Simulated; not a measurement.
Input for PtTe2 alone, frozen as in the stack (PtTe2 octahedral (1T)):

Input:
```yaml
crystal:
  lattice:
    - [3.873406415, 0.0, 0.0]
    - [-1.936703208, 3.354468354, 0.0]
    - [0.0, 0.0, 29.08]
  atoms:
    - { symbol: Te, position: [0.666666667, 0.333333333, 0.606081026] }
    - { symbol: Pt, position: [0.0, 0.0, 0.656330146] }
    - { symbol: Te, position: [0.333333333, 0.666666667, 0.70665239] }
  symmetry: { detect: true }
basis:
  ecutwfc: 500
  ecutrho_ratio: 4
  xc_grid: 4
kpoints:
  mp_grid: { grid: [12, 12, 1] }
hamiltonian:
  xc: r2scan
  dispersion: none
  pseudopotentials: { kind: paw }
scf:
  n_extra_bands: 15
  occupations: { method: fermi_dirac, width: 0.05 }
  convergence: { dr2_threshold: 0.000000001 }
output:
  eigenvalues: true
efield:
  axis: 3
  dipole_correction: true
```

Calculation: r2SCAN (plane waves to 500 eV, PAW). Spin–orbit coupling is left out. Its k-point mesh 12×12×1, Fermi–Dirac width 0.05 eV. A dipole correction is on.

**Question.** What does the end of the output print (band table and long remarks left out, numbers rounded to eight decimals)?

**Answer.** 
```
SCF converged after 12 iterations
an eigenvalue changed by more than its tolerance at an iteration that met the thresholds in force, so the SCF went on 2 times, its first undamped step at …
Free energy (F): -26527.566239 eV
Harris-Foulkes:  -26527.566239 eV  (|F-HF|=7.13e-10)
Internal energy: -26527.565791 eV  (E = F + TS)
E sigma→0 (E₀):  -26527.566015 eV
Entropy (-TS):   -0.000448 eV (-0.149 meV/atom)
Fermi energy:    -0.898103 eV
Dipole field:    D = 0.000009 V/Å  (p = 0.000018 e·Å, saw-weighted, corrected)
Work function:   Φ+ = 4.3959 eV   Φ− = 4.3961 eV
Levels:          The Fermi level and band energies are counted from a zero that moves with the ramp; work functions are not
--- Per-component energies (eV) ---
  E_band       = -1464.057453
  E_kinetic    = 1000.226309
  E_local      = -65113.891619  (includes V_loc(G=0)·N_el)
  E_nonlocal   = -419.970396
  E_hartree    = 32339.141029
  E_xc         = -481.274248
  E_vxc        = -562.661121  (∫ρ·V_xc dr)
  E_paw        = -18853.396358  (= ΣΔE_a)
  E_vpaw       = -1081.805523  (= ΣTr[D̂ρ^β])
  E_aug_tail   = 0.000082  (compensation charges beyond the density's cutoff)
  E_vtau       = 35.764705  (kinetic-family band-sum trace: ∫τ·v_τ [+ j·A + Jᵃ·Aᵃ] dr)
  E_efield     = 0.000000  (sawtooth field / dipole correction)
  E_vefield    = 0.000000  (∫n·V_field dr)
  E_ewald      = 25001.261193
  E_core_change = 0.338216  (= ΣΔE_core)
  E_smearing   = -0.000448  (= −TS)
  E_closure    = 0.000000  (closes the sum)
  Σ components = -26527.566239   (vs F -26527.566239, Δ=0.00e0)
```

Cost: around 90 core-seconds (rough).
